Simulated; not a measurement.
Consider a (110) superlattice of 5 layers of SrO and 11 of LiCl (both in the rock salt type), in-plane lattice that of LiCl; the cell holds Sr5O5Li11Cl11. Offsets are the edge of LiCl less that of SrO.

Levels used, each named beside its values: PBE (plane waves to 420 eV, PAW); HSE06 (plane waves to 420 eV, PAW). Geometries and values that name no level are of the first. Spin–orbit coupling is left out; PBE gaps are too small against experiment. Its k-point mesh 7×5×1, Fermi–Dirac width 0.01 eV. HSE06 ran on meshes of its own (6×4×5, 6×4×6); its edges and gaps are taken over the mesh and over extra points off it, mostly where PBE has its edges.

**Question.** Predict its period, gap and band alignment.

**Answer.** 
```
Item                                                                                    Value
----------------------------------------------------------------------  ---------------------
period                                                                                29.64 Å
in-plane lattice vector                                                               3.642 Å
strain of bulk SrO held on this lattice, in plane and along the normal  -0.87 %, then +0.55 %
PBE gap of the superlattice over the mesh and listed points off it                    3.38 eV
valence offset, LiCl less SrO (PBE)                                                  -0.70 eV
conduction offset, LiCl less SrO (PBE)                                               +2.27 eV
alignment (PBE)                                                           type I (straddling)
valence offset, LiCl less SrO (HSE06 edges on the PBE line-up)                       -0.59 eV
conduction offset, LiCl less SrO (HSE06 edges on the PBE line-up)                    +2.30 eV
alignment (HSE06 edges on the PBE line-up)                                type I (straddling)
```
